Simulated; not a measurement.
The work function (top / bottom face where they differ) in a series of structures.

Cell A: a slab of Ru (hcp, P6₃/mmc) cut along (0001), 6 atoms, hexagonal cell of 2.72 Å (6.4 Å²), symmetry P-3m1 within 0.02 Å, 10.6 Å thick under 16 Å of vacuum, in-plane vectors held at the crystal's; planes from bottom to top: Ru × 6; all atoms within 0.5 Å of the crystal's sites, in a cell too small to show a reconstruction; spin state with PBE: run without spin, k-point mesh 19×19×1.
```
CELL_PARAMETERS angstrom
      2.72180     0.00000     0.00000
      1.36090     2.35714     0.00000
      0.00000     0.00000    26.73468
ATOMIC_POSITIONS crystal
  Ru 0.66667 0.66667 0.37907
  Ru 0.33333 0.33333 0.30204
  Ru 0.66667 0.66667 0.54053
  Ru 0.33333 0.33333 0.45947
  Ru 0.66667 0.66667 0.69796
  Ru 0.33333 0.33333 0.62093
```

Cell B: a slab of Ru (hcp, P6₃/mmc) cut along (0001), 25 atoms, hexagonal cell of 5.44 Å (25.7 Å²), symmetry P3m1 within 0.02 Å, 11.8 Å thick under 16 Å of vacuum, in-plane vectors held at the crystal's; planes from bottom to top: Ru4 × 6 | O; added, foreign or displaced atoms, above the top plane: O bound to 3 Ru at 2.02 Å in the fcc hollow, a metastable site (O on Ru(0001) prefers the hcp hollow); spin state with PBE: run without spin, k-point mesh 10×10×1.
```xyz
25
Lattice="5.4436 0.0000 0.0000 2.7218 4.7143 0.0000 0.0000 0.0000 28.0787" Properties=species:S:1:pos:R:3 pbc="T T T"
Ru     2.7218     1.5714    10.1427
Ru     1.3622     0.7865     8.0752
Ru     2.7218     1.5714    14.4678
Ru     1.3595     0.7849    12.2913
Ru     2.7218     1.5714    18.6687
Ru     1.3588     0.7845    16.6037
Ru     4.0834     3.9282    10.1359
Ru     2.7218     3.1413     8.0752
Ru     4.0798     3.9303    14.4440
Ru     2.7218     3.1445    12.2913
Ru     4.1854     3.8693    18.7334
Ru     2.7218     3.1453    16.6037
Ru     5.4436     1.5722    10.1359
Ru     4.0814     0.7865     8.0752
Ru     5.4436     1.5681    14.4440
Ru     4.0841     0.7849    12.2913
Ru     5.4436     1.6901    18.7334
Ru     4.0848     0.7845    16.6037
Ru     6.8038     3.9282    10.1359
Ru     5.4436     3.1429     8.0760
Ru     6.8074     3.9303    14.4440
Ru     5.4436     3.1429    12.2829
Ru     6.7017     3.8693    18.7334
Ru     5.4436     3.1429    16.5734
O      0.0000     0.0000    19.8331
```

Plane-wave PAW calculations with the program, its PAW set soft_1, cutoff 420 eV, 500 eV for r2SCAN. The structures are at rest with PBE, within the held lattices; other levels are single points on them. Neutral cells; Fermi-Dirac smearing of at most 0.10 eV in the solids, energies taken to zero width. The lattices are those relaxed with PBE, so at other levels the solids can be strained, which adds to the spread. Larger cells are relaxed from a start prepared with the learned potential CHGNet till forces fall under 0.03 eV/Å, which some starts already meet. No structure search was made; lower ones may exist. The d electrons get no Hubbard U. No correction for cell size. Spin-orbit coupling is left out. A dispersion term ran beside these levels; it doesn't touch the electrons. Vacuum level less Fermi level; the slabs are metallic.

Task: Give the work function (top / bottom face where they differ) (eV) at the level PBE, cell by cell.

Result: 
| system | PBE |
|---|---|
| A | 4.99 |
| B | 5.21 / 4.99 |

With PBE the top face's value of B exceeds that of A by 0.22 eV.

Task: And at the other levels?

Result: 
```
system       r2SCAN
------  -----------
A              5.00
B       5.26 / 5.00
```

With r2SCAN the top face's value of B exceeds that of A by 0.26 eV.
